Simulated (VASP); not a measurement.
## GaAs: energy against strain

GaAs (zinc blende, F-43m, 22.018 Å³/atom and stress up to 0.20 GPa in the relaxed cell, cube axes along x, y and z) under an equal strain ε along x and y, with z held. LDA in VASP (plane waves, PAW), 480 eV, 10×10×10 Γ-centred mesh, Gaussian smearing 0.05 eV; ions are relaxed, or left where forces stay under 0.02 eV/Å, within the symmetry of each cell.

Here s stands for strain and y for E less E0.

| strain (%) | E less E0 (meV/atom) |
|---|---|
| -3.00 | ? |
| -1.50 | 6.43 |
| -1.00 | 3.03 |
| -0.50 | 0.90 |
| 0.00 | 0.00 |
| 0.50 | 0.28 |
| 1.00 | 1.68 |
| 1.50 | 4.19 |

Fit y against s with a parabola, and predict the withheld value at s = -3.00.

Least squares gives y = -0.001 - 0.7171·s + 2.3600·s². Residuals (row less fit): 0.045, -0.046, -0.048, 0.001, 0.050, 0.038, -0.043; standard error 0.055 (degrees of freedom: 4). Twice the quadratic coefficient over the volume, 2 × 2.3600 meV × 10⁴ × 0.1602 / 22.018 Å³, is the elastic constants 2(C11 + C12) = 343 ± 4 GPa (± standard error of the fit, which holds the terms cut off). At the withheld row, y = -0.001 - 0.7171 × (-3.0) + 2.3600 × (-3.0)² = 23.390 meV/atom. The calculation gives 24.72 meV/atom, 1.330 meV/atom above the prediction (5.4 % of the range of y in the table). The row lies outside the fitted rows, so this is an extrapolation. From the scatter of the fitted rows alone, a prediction at this place has a standard error of 0.211 meV/atom, so the miss is 6.3 times that.

A polynomial of degree 3 through the 12 other runs of the series gives 24.70 there, so most of the miss is curvature that the fit leaves out. Rows are the converged runs of the series near zero and its far end; series whose fitted rows scatter by over a few per cent of the range, as at a crossing or softening among them, aren't shown in this form, nor equations of state whose B0' disagrees with the runs' pressures. Most that stay on the fit to the last digits aren't either.
